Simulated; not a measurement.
Consider a (001) superlattice of 4 unit cells of CsSnBr3 and 4 of CsGeI3 (both in the cubic perovskite type), in-plane lattice that of CsGeI3; the last plane of CsGeI3 is replaced by that of CsSnBr3, so both interfaces are alike; the cell holds Cs8Br14Sn5I10Ge3 (CsSnBr3 and CsGeI3 held in this type, which need not be the stable form; untilted and non-polar, as the cell's symmetry holds it, where a distortion can lie lower).

The numbers are results of PBE (plane waves to 420 eV, PAW), not measurements. No spin–orbit coupling; with elements this heavy it can move edges by tenths of an eV. Its k-point mesh 5×5×1, Fermi–Dirac width 0.01 eV.

Question: Predict its period and gap.

Answer: 
| Item | Result |
|---|---|
| period | 47.73 Å |
| in-plane lattice vector | 5.988 Å |
| strain of bulk CsSnBr3 held on this lattice, in plane and along the normal | +1.67 %, then -0.45 % |
| PBE gap of the superlattice over the mesh and listed points off it | 0.50 eV |
| band offsets | not given, since the middle of a layer isn't like its bulk (the averaged potential bends, or planes rumple or pair) |
